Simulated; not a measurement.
The starting structures come from a database of crystals and need not be the phases stable at ambient conditions.

**Evanescent states of Cs₂PdCl₄ (P4/mmm, not sure to be the ambient phase, 7 atoms a cell, 37.6 Å³ an atom) along the normal of (111)**

Level of theory: r2SCAN (plane waves, PAW).

No gap correction and no spin-orbit coupling.

Energies count from the valence-band top; κ is the least over a 4×4 mesh across the current.

| E (eV) | κ (1/Å) | where |
|---|---|---|
| 0.06 | 0.208 | off Γ |
| 0.17 | 0.289 | off Γ |
| 0.28 | 0.328 | off Γ |
| 0.39 | 0.354 | off Γ |
| 0.49 | 0.373 | off Γ |
| 0.60 | 0.387 | off Γ |
| 0.71 | 0.399 | off Γ |
| 0.82 | 0.408 | off Γ |
| 0.94 | 0.416 | off Γ |
| 1.04 | 0.422 | off Γ |
| 1.16 | 0.427 | off Γ |
| 1.26 | 0.430 | Γ |
| 1.38 | 0.430 | Γ |
| 1.49 | 0.430 | Γ |
| 1.59 | 0.430 | Γ |
| 1.71 | 0.388 | off Γ |
| 1.81 | 0.324 | off Γ |
| 1.93 | 0.228 | off Γ |

**Question.** How thick must the barrier be to attenuate the transmission by 10^6 when the electrodes' Fermi level lies at 1.26 eV, and what attenuation does that film give at 0.28 eV?

**Answer.** d = 6 ln 10 / (2 × 0.430) = 16.1 Å. At 0.28 eV it gives 6 × 0.328/0.430 = 4.6 decades.
